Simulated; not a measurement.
# A computed series for ZnSiP2: response to strain

The parent structure is ZnSiP$_{2}$ in the chalcopyrite structure (space group I-42d, No. 122; a = 5.4187 Å, c = 10.5394 Å). Axes: x, y, z lie along a, b, c of the conventional cell.

Strains are applied to the cell and any free atomic positions relax; under biaxial strain the out-of-plane vector relaxes too.

Method: PBE, PAW, 420 eV (no spin-orbit coupling).

Computed cases, in order: biaxial strain −3.69 %, plane normal [001], relaxed out of plane; biaxial strain −2.84 %, plane normal [001], relaxed out of plane; biaxial strain −2.41 %, plane normal [001], relaxed out of plane; the unstrained base; biaxial strain +0.54 %, plane normal [001], relaxed out of plane.

Task: Between which two neighbouring cases does the gap turn between direct and indirect?

Result: Between biaxial strain −2.41 %, plane normal [001], relaxed out of plane (1.33 eV, indirect, Γ → M–S (33 % along)) and the unstrained base (1.36 eV, direct at Γ). The whole series: biaxial strain −3.69 %, plane normal [001], relaxed out of plane: 1.21 eV, indirect, Γ → M–S (33 % along); biaxial strain −2.84 %, plane normal [001], relaxed out of plane: 1.29 eV, indirect, Γ → M–S (33 % along); biaxial strain −2.41 %, plane normal [001], relaxed out of plane: 1.33 eV, indirect, Γ → M–S (33 % along); the unstrained base: 1.36 eV, direct at Γ; biaxial strain +0.54 %, plane normal [001], relaxed out of plane: 1.30 eV, direct at Γ.

Whether these cells are dynamically stable was not tested.
